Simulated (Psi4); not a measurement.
Psi4 1.11, HF/def2-svp, scf_type pk: Ga2(mu-F)2(H)4 ([F][GaH2].[F][GaH2]), 8 atoms. The geometry is a generated start, not checked to be a minimum at this level.

| Quantity | Value |
|---|---|
| task | energy |
| method | scf |
| basis | def2-svp |
| memory | 7 GB |
| e_convergence | 1e-08 |
| d_convergence | 1e-07 |
| guess | auto, which took SAD (default) |
| diis_max_vecs | 10 (default) |
| scf_initial_accelerator | adiis (default) |
| basis functions | 112 |

```xyz
8

Ga     1.5694    -0.0144    -0.0043
Ga    -1.5661     0.0133     0.0044
F     -0.0065     1.2448     0.0086
H      2.1820    -0.0021     1.3966
H      2.1425    -0.0092    -1.4226
F      0.0049    -1.2380     0.0171
H     -2.1743     0.0063     1.4088
H     -2.1520    -0.0007    -1.4086
```
Charge 0, spin multiplicity 1.

The reference run uses exact four-centre integrals (scf_type = pk). Each setting ran once; only counts and results are compared.

Settings tried, all else as in the reference:
- scf_type = direct, screening = density, ints_tolerance = 1e-07
- scf_type = direct, screening = csam (default), ints_tolerance = 1e-09
- scf_type = direct, screening = density, ints_tolerance = 1e-09
- scf_type = direct, screening = csam (default), ints_tolerance = 1e-05
- scf_type = direct, screening = csam (default), ints_tolerance = 1e-07

Q: Which settings reproduce the reference to 1.0 meV/atom in energy?

A: Within it: scf_type = direct, screening = density, ints_tolerance = 1e-09; scf_type = direct, screening = csam (default), ints_tolerance = 1e-09; scf_type = direct, screening = density, ints_tolerance = 1e-07; scf_type = direct, screening = csam (default), ints_tolerance = 1e-07. At the edge (between 0.75 and 1.33 times the tolerance): scf_type = direct, screening = csam (default), ints_tolerance = 1e-05. No setting lies outside.

```json
[
 {"setting": "scf_type = direct, screening = density, ints_tolerance = 1e-09", "energy against the reference": "under 0.001 meV/atom"},
 {"setting": "scf_type = direct, screening = csam (default), ints_tolerance = 1e-09", "energy against the reference": "under 0.001 meV/atom"},
 {"setting": "scf_type = direct, screening = density, ints_tolerance = 1e-07", "energy against the reference": "under 0.001 meV/atom"},
 {"setting": "scf_type = direct, screening = csam (default), ints_tolerance = 1e-07", "energy against the reference": "−0.0048 meV/atom"},
 {"setting": "scf_type = direct, screening = csam (default), ints_tolerance = 1e-05", "energy against the reference": "+0.99 meV/atom"}
]
```

Total energies are compared; such shifts often cancel in part in energy differences. Also tried and not ranked: scf_type = direct, screening = density, ints_tolerance = 1e-05 (ended without SCF convergence in 100 iterations). The tolerance is a choice made for this comparison.
